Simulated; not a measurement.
AlAs (F-43m) under hydrostatic pressure: electron conductivity mass by r2SCAN with spin-orbit coupling, rigid bands (plane waves, PAW). The unloaded cell, whose axes the loads refer to:

```
CELL_PARAMETERS angstrom
      0.00000     2.83888     2.83888
      2.83888     0.00000     2.83888
      2.83888     2.83888     0.00000
ATOMIC_POSITIONS crystal
  Al 0.00000 0.00000 0.00000
  As 0.75000 0.75000 0.75000
```

```json
[
 {"hydrostatic pressure (GPa)": "-2", "volume per atom (Å³)": "23.53", "electron conductivity mass (mₑ)": "?"},
 {"hydrostatic pressure (GPa)": "0", "volume per atom (Å³)": "22.88", "electron conductivity mass (mₑ)": "0.331"},
 {"hydrostatic pressure (GPa)": "2", "volume per atom (Å³)": "22.32", "electron conductivity mass (mₑ)": "0.325"},
 {"hydrostatic pressure (GPa)": "5", "volume per atom (Å³)": "21.59", "electron conductivity mass (mₑ)": "0.318"},
 {"hydrostatic pressure (GPa)": "10", "volume per atom (Å³)": "20.59", "electron conductivity mass (mₑ)": "0.309"}
]
```

### Question
Fit a straight line to ln(electron conductivity mass) against the load over the rows given, and predict the row at -2 GPa.

### Answer
The means are x̄ = 4.250 GPa and ȳ = -1.1374; Σ(x − x̄)(y − ȳ) = -0.3844 and Σ(x − x̄)² = 56.75, so the slope is -0.677 % per GPa, and the rows given lie within 0.32 % of the line. At -2 GPa the line gives 0.335 mₑ; the calculation gives 0.337 mₑ, 0.74 % from it.

Masses are for dilute carriers at 300 K, harmonic means over directions unless an axis is named. Stresses and pressures are the targets of the relaxation. The structure type is held at every load. Geometry: cell and atoms relaxed with r2SCAN.
